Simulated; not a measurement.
**ScSi (0 1 0) on germanium (1 1 1) (film strained to the substrate, started from cuts of the bulks and a machine-learned relaxation)**

A periodic stack without vacuum, ScSi (0 1 0) on germanium (1 1 1) (film strained to the substrate, started from cuts of the bulks and a machine-learned relaxation): substrate slab Ge16, film Sc8Si8, surface cells [[-1, 2], [-1, 0]] and [[0, 2], [-1, 0]], film strained by -3.8 and +1.9 %, outermost planes Ge/Ge and Sc/Sc as cut, which need not be the usual terminations and can put a slab off its formula.

The start was prepared with a machine-learned potential, and the result is one local minimum, with the in-plane cell held and forces under 0.04 eV/Å; the film can end far from its bulk form.

Computed with PBE (plane waves to 420 eV, PAW). Spin–orbit coupling is left out; the runs are not spin-polarised; PBE gaps are too small against experiment. Its k-point mesh 5×8×1, Fermi–Dirac width 0.05 eV.

```
Property                                                                                   Result
--------------------------------------------------------------------------------  ---------------
interface area                                                                            28.7 Å²
period                                                                                    22.99 Å
gaps between the outermost planes at the two interfaces                           1.22 and 1.21 Å
Ge–Sc contacts across the interfaces within 1.22 times the sum of covalent radii  16, mean 3.06 Å
Ge–Si contacts across the interfaces within 1.22 times the sum of covalent radii   4, mean 2.48 Å
```

```yaml
crystal:
  lattice:
    - [7.05366, -0.00039, -0.17183]
    - [-0.00162, 4.07221, -0.07707]
    - [0.87626, 0.42256, 22.97528]
  atoms:
    - { symbol: Ge, position: [0.53736, 0.83588, 0.04315] }
    - { symbol: Ge, position: [0.91356, 0.93852, 0.03856] }
    - { symbol: Ge, position: [0.56575, 0.03549, 0.14530] }
    - { symbol: Ge, position: [0.10342, 0.50629, 0.11799] }
    - { symbol: Ge, position: [0.22619, 0.00454, 0.17394] }
    - { symbol: Ge, position: [0.76705, 0.53200, 0.16543] }
    - { symbol: Ge, position: [0.23377, 0.01502, 0.28194] }
    - { symbol: Ge, position: [0.74846, 0.51703, 0.27544] }
    - { symbol: Ge, position: [0.89858, 0.01718, 0.31868] }
    - { symbol: Ge, position: [0.41320, 0.51512, 0.31212] }
    - { symbol: Ge, position: [0.87894, 0.03376, 0.42866] }
    - { symbol: Ge, position: [0.41959, 0.50553, 0.42008] }
    - { symbol: Ge, position: [0.54215, 0.00756, 0.47606] }
    - { symbol: Ge, position: [0.08023, 0.53754, 0.44890] }
    - { symbol: Ge, position: [0.73520, 0.43549, 0.55508] }
    - { symbol: Ge, position: [0.11252, 0.33137, 0.55066] }
    - { symbol: Sc, position: [0.20086, 0.93215, 0.74536] }
    - { symbol: Sc, position: [0.69647, 0.93005, 0.74991] }
    - { symbol: Sc, position: [0.95062, 0.43058, 0.84397] }
    - { symbol: Sc, position: [0.44641, 0.43282, 0.84835] }
    - { symbol: Si, position: [0.19904, 0.93051, 0.86441] }
    - { symbol: Si, position: [0.69444, 0.93016, 0.87017] }
    - { symbol: Si, position: [0.95249, 0.42951, 0.72375] }
    - { symbol: Si, position: [0.44832, 0.42979, 0.72920] }
    - { symbol: Sc, position: [0.18377, 0.43741, 0.98603] }
    - { symbol: Sc, position: [0.69940, 0.42841, 0.96427] }
    - { symbol: Sc, position: [0.94808, 0.92668, 0.62957] }
    - { symbol: Sc, position: [0.46348, 0.93543, 0.60799] }
    - { symbol: Si, position: [0.21496, 0.44350, 0.65432] }
    - { symbol: Si, position: [0.69218, 0.42766, 0.65994] }
    - { symbol: Si, position: [0.95533, 0.92901, 0.93371] }
    - { symbol: Si, position: [0.43180, 0.94500, 0.93964] }
```
